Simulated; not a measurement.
## ScAl2, pressure series

Take ScAl2 in the cubic Laves (MgCu2 type) structure (space group Fd-3m, No. 227; a = 7.527 Å; a cell from a computed database, its experimental status unchecked) as the base.

Cell and atoms are relaxed at each pressure.

Calculations: PBEsol/PAW, without spin-orbit coupling.

Notes on the quantities. enthalpy: H = E + PV relative to the base's energy.

```csv
change,enthalpy,shortest interatomic distance
base,–,2.661 Å
pressure −2 GPa,-0.22 eV/atom,2.682 Å
pressure −1 GPa,-0.11 eV/atom,2.671 Å
pressure 0.3 GPa,+0.03 eV/atom,2.658 Å
pressure 0.7 GPa,+0.08 eV/atom,2.655 Å
pressure 1.5 GPa,+0.17 eV/atom,2.647 Å
pressure 3 GPa,+0.33 eV/atom,2.634 Å
pressure 5 GPa,+0.54 eV/atom,2.618 Å
pressure 7.5 GPa,+0.80 eV/atom,2.600 Å
pressure 10 GPa,+1.06 eV/atom,2.582 Å
```

Load acts through the strain it causes; cell and atoms are relaxed under it. Stability against distortions was not tested. No other phases were tried under pressure. All final runs are without spin polarisation.
